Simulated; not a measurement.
Zr under a change: Zr → Tm

Take Zr in the hcp (Mg type) structure (space group P6_3/mmc, No. 194; a = 3.231 Å, c = 5.173 Å) as the base.

Now apply this change: Tm takes the place of Zr on all its sites; the structure is relaxed again.

Computed with PBE/PAW, without spin-orbit coupling. Γ-centred 15×15×8 mesh, Fermi–Dirac width 0.05 eV, for the changed cell.

| quantity | base | changed | shift |
|---|---|---|---|
| volume per atom | 23.39 Å³ | 34.78 Å³ | +11.39 Å³ |
| density | 6.48 g/cm³ | 8.07 g/cm³ | +1.59 g/cm³ |
| c/a ratio | 1.601 | 1.628 | +0.027 |
| space group | P6_3/mmc (No. 194) | P6_3/mmc (No. 194) | – |
| magnetic state | not spin-polarised | ferromagnetic | – |
| largest site moment | 0.00 μB | 1.18 μB | +1.18 μB |

Final structure:

```
Tm
1.0
    3.66801     0.00000     0.00000
   -1.83401     3.17659     0.00000
    0.00000     0.00000     5.97020
Tm
2
Cartesian
  0.00000   2.11773   4.47765
  1.83401   1.05886   1.49255
```

The magnetic state is the one reached from the starting moments; the real material's order can differ, and small cells can't hold many antiferromagnetic ones. Open 4f shells without U are poorly described, and the f state was not checked. It shows here: the Tm cell comes out much too large and its density much too low against the real metal, so the shift in volume is overstated and that in density understated. Whether these cells are dynamically stable was not tested. Spin-polarised in the final run: Tm; the other runs are not.
